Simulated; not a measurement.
## A computed series for LiCl: response to strain

The parent structure is LiCl in the rock salt structure (space group Fm-3m, No. 225; a = 5.150 Å). Axes: x, y, z lie along the cube axes.

Strains are applied to the cell and any free atomic positions relax.

Level of theory: plane-wave PAW DFT at the PBE level (unnamed code 420 eV), spin-orbit coupling left out.

Candidates:
(a) uniaxial strain ε_zz = +0.50 %
(b) uniaxial strain ε_zz = −0.50 %
(c) uniaxial strain ε_zz = −3.00 %

Before the change:

- Band gap: 6.26 eV

Problem. Order them by band gap, highest first.

Solution. (c) uniaxial strain ε_zz = −3.00 % (6.40 eV), (b) uniaxial strain ε_zz = −0.50 % (6.28 eV), (a) uniaxial strain ε_zz = +0.50 % (6.22 eV)

No phonon test of stability was made.
